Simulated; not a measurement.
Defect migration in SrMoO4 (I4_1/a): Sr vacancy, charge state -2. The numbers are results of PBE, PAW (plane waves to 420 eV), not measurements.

96-site cell at the relaxed PBE lattice, the Γ point alone, smearing 0.01 eV, spin-restricted, no finite-size correction. Energies are static. The charge state is imposed; whether it is stable for some Fermi level was not computed. Forms of the defect that were not tried may lie lower.

Barriers: single points on a 2×2×2 k-point mesh shifted by half a step at the bands' geometries.

The step: a nearby Sr atom hops onto the vacant site; the atom moves 3.86 Å along (-0.47, 0.00, 0.24) of the unit cell; the moving atom starts with neighbours O at 2.51, O at 2.56, O at 2.58, O at 2.64, O at 2.65, 2 O at 2.70, O at 2.71 Å and ends with O at 2.51, O at 2.56, O at 2.58, O at 2.64, O at 2.65, 2 O at 2.70, O at 2.71 Å.

**Question.** Give the migration barrier of this step at the level PBE, PAW.

**Answer.** 1.67 eV, the same both ways. At the saddle the moving atom has neighbours 2 O at 2.27, 2 O at 2.52 Å. The saddle point's order was not checked, and it lies on a symmetry element of the cell, where a band can be held.
